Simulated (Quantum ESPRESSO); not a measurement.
The steps of a band-structure calculation for CaCrF₄ (I4/mcm, 12 atoms in the cell) with Quantum ESPRESSO.

Level of theory: PBEsol, SSSP 1.1.2 efficiency (PBE) pseudopotentials (plane waves; Quantum ESPRESSO 7.5).

Step 1 (scf):

```fortran
&control
    calculation = 'scf',
    prefix = 'cacrf4',
    outdir = './tmp/',
    pseudo_dir = './',
    tprnfor = .true.,
    tstress = .true.,
/
&system
    ibrav = 0,
    nat = 12,
    ntyp = 3,
    ecutwfc = 50,
    ecutrho = 400,
    occupations = 'smearing',
    smearing = 'mp',
    degauss = 0.0036749,
    nspin = 2,
    starting_magnetization(2) = 0.214,
    input_dft = 'pbesol',
/
&electrons
    conv_thr = 1.0d-10,
    mixing_beta = 0.3,
/
ATOMIC_SPECIES
Ca    40.0780  Ca_pbe_v1.uspp.F.UPF
Cr    51.9961  cr_pbe_v1.5.uspp.F.UPF
F     18.9984  f_pbe_v1.4.uspp.F.UPF
CELL_PARAMETERS angstrom
  -2.7141750000     2.7141750000     5.2922250000
   2.7141750000    -2.7141750000     5.2922250000
   2.7141750000     2.7141750000    -5.2922250000
ATOMIC_POSITIONS angstrom
Ca    0.0000000000    0.0000000000    7.9383375000
Ca    0.0000000000    0.0000000000    2.6461125000
Cr    2.7141750000    0.0000000000    0.0000000000
Cr    0.0000000000    2.7141750000    0.0000000000
F    -0.9985992660    1.7155757340    6.6702145455
F     3.7127742660    0.9985992660   -1.3779895455
F     0.9985992660    1.7155757340    1.3779895455
F     1.7155757340    0.9985992660    3.9142354545
F     3.7127742660    0.9985992660    1.3779895455
F    -0.9985992660    1.7155757340    3.9142354545
F     1.7155757340    0.9985992660    6.6702145455
F     0.9985992660    1.7155757340   -1.3779895455
K_POINTS automatic
4 4 4  0 0 0
```

Step 2 (bands):

```fortran
&control
    calculation = 'bands',
    prefix = 'cacrf4',
    outdir = './tmp/',
    pseudo_dir = './',
    verbosity = 'high',
/
&system
    ibrav = 0,
    nat = 12,
    ntyp = 3,
    ecutwfc = 50,
    ecutrho = 400,
    occupations = 'smearing',
    smearing = 'mp',
    degauss = 0.0036749,
    nbnd = 64,
    nspin = 2,
    starting_magnetization(2) = 0.214,
    input_dft = 'pbesol',
/
&electrons
    conv_thr = 1.0d-10,
    startingwfc = 'random',
    diago_thr_init = 1.0d-6,
    diagonalization = 'cg',
/
ATOMIC_SPECIES
Ca    40.0780  Ca_pbe_v1.uspp.F.UPF
Cr    51.9961  cr_pbe_v1.5.uspp.F.UPF
F     18.9984  f_pbe_v1.4.uspp.F.UPF
CELL_PARAMETERS angstrom
  -2.7141750000     2.7141750000     5.2922250000
   2.7141750000    -2.7141750000     5.2922250000
   2.7141750000     2.7141750000    -5.2922250000
ATOMIC_POSITIONS angstrom
Ca    0.0000000000    0.0000000000    7.9383375000
Ca    0.0000000000    0.0000000000    2.6461125000
Cr    2.7141750000    0.0000000000    0.0000000000
Cr    0.0000000000    2.7141750000    0.0000000000
F    -0.9985992660    1.7155757340    6.6702145455
F     3.7127742660    0.9985992660   -1.3779895455
F     0.9985992660    1.7155757340    1.3779895455
F     1.7155757340    0.9985992660    3.9142354545
F     3.7127742660    0.9985992660    1.3779895455
F    -0.9985992660    1.7155757340    3.9142354545
F     1.7155757340    0.9985992660    6.6702145455
F     0.9985992660    1.7155757340   -1.3779895455
K_POINTS crystal_b
13
  0.00000000   0.00000000   0.00000000   8  ! G
  0.00000000   0.00000000   0.50000000   2  ! X
 -0.13151312   0.13151312   0.50000000   4  ! Y
 -0.31575656   0.31575656   0.31575656   7  ! S
  0.00000000   0.00000000   0.00000000   6  ! G
  0.50000000   0.50000000  -0.50000000   4  ! Z
  0.31575656   0.68424344  -0.31575656   3  ! S1
  0.00000000   0.50000000   0.00000000   6  ! N
  0.25000000   0.25000000   0.25000000   4  ! P
  0.50000000   0.50000000  -0.13151312   6  ! Y1
  0.50000000   0.50000000  -0.50000000   1  ! Z
  0.00000000   0.00000000   0.50000000   3  ! X
  0.25000000   0.25000000   0.25000000   1  ! P
```

Step 3 (bands.x):

```fortran
&bands
    prefix = 'cacrf4',
    outdir = './tmp/',
    filband = 'bands.dat',
    lsym = .false.,
/
```

Output of bands (abridged; the eigenvalues shown are those of the spin-down channel only, and the spin-up blocks are left out, so the gap of the crystal can't be read from them):

```
     Atomic positions and unit cell read from directory:
     ./tmp/cacrf4.save/

     Message from routine setup:
     using ibrav=0 with symmetry is DISCOURAGED, use correct ibrav instead
     G-vector sticks info
     --------------------
     sticks:   dense  smooth     PW     G-vecs:    dense   smooth      PW
     Sum        4625    2297    647               142203    50177    7559

     bravais-lattice index     =            0
   [... lines left out ...]
     unit-cell volume          =    1052.3751 (a.u.)^3
     atomic species   magnetization
   [... lines left out ...]

   -60.8343 -60.8338 -32.6748 -32.6748 -32.6611 -32.6574 -32.4173 -32.3922
   -31.6417 -31.6417 -16.8613 -16.7349 -16.7349 -16.7062 -16.4034 -16.3274
   -16.3274 -16.0977 -13.5337 -13.4198 -13.4198 -13.1304 -13.1135 -13.1135
     0.0989   0.1929   0.8917   0.8917   0.9158   1.2441   1.4061   1.4539
     1.4539   1.6184   1.8266   1.8266   1.9746   1.9746   2.0881   2.5503
     2.6246   2.6512   2.7651   2.9954   3.0269   3.0269   3.1243   3.1243
     9.6050  10.5371  10.6266  10.8573  10.8573  10.8796  10.9396  10.9956
    11.6346  11.6346  12.0179  12.4835  12.6959  13.0122  13.3867  13.3868

          k = 0.0753 0.0753 0.0000 (  6313 PWs)   bands (ev):

   -60.8343 -60.8338 -32.6748 -32.6748 -32.6610 -32.6574 -32.4168 -32.3926
   -31.6417 -31.6417 -16.8620 -16.7411 -16.7245 -16.6932 -16.4131 -16.3322
   -16.3293 -16.1025 -13.5278 -13.4178 -13.4071 -13.1430 -13.1250 -13.1063
     0.1205   0.2099   0.8710   0.8876   0.9400   1.2809   1.3966   1.3994
     1.4670   1.6388   1.8258   1.8489   1.9583   1.9810   2.1342   2.5339
     2.6005   2.6428   2.7486   2.9778   2.9983   3.0256   3.1070   3.1210
     9.6592  10.5442  10.6335  10.8571  10.8607  10.8760  10.9353  10.9937
    11.6245  11.6341  12.0290  12.4744  12.7106  13.0047  13.3629  13.3768

   [... 53 blocks of this kind left out ...]
```

Output of bands.x (abridged):

```
     Reading xml data from directory:

     ./tmp/cacrf4.save/

     G-vector sticks info
     --------------------
     sticks:   dense  smooth     PW     G-vecs:    dense   smooth      PW
     Sum        4625    2297    647               142203    50177    7559

     negative rho (up, down):  0.000E+00 1.163E-02
     Reading collected, re-writing distributed wavefunctions
     high-symmetry point:  0.0000 0.0000 0.0000   x coordinate   0.0000
     high-symmetry point:  0.6022 0.6022 0.0000   x coordinate   0.8516
     high-symmetry point:  0.7606 0.4438 0.0000   x coordinate   1.0756
     high-symmetry point:  0.7606 0.0000 0.0000   x coordinate   1.5194
     high-symmetry point:  0.0000 0.0000 0.0000   x coordinate   2.2800
     high-symmetry point:  0.0000 0.0000 0.6177   x coordinate   2.8976
     high-symmetry point:  0.4438 0.0000 0.6177   x coordinate   3.3414
     high-symmetry point:  0.6022 0.0000 0.3088   x coordinate   3.6885
     high-symmetry point:  0.6022 0.6022 0.3088   x coordinate   4.2907
     high-symmetry point:  0.4438 0.4438 0.6177   x coordinate   4.6722
     high-symmetry point:  0.0000 0.0000 0.6177   x coordinate   5.2998
     high-symmetry point:  0.6022 0.6022 0.0000   x coordinate   5.2998
     high-symmetry point:  0.6022 0.6022 0.3088   x coordinate   5.6086

     Plottable bands (eV) written to file bands.dat.gnu
     Bands written to file bands.dat

   JOB DONE.
```

The starting cell comes from a database of computed structures (which also holds hypothetical and non-ambient phases and stackings), without a prior relaxation at this level. The magnetic order is the ferromagnetic one reached from the typed start (8 μB per cell); others were not searched systematically.
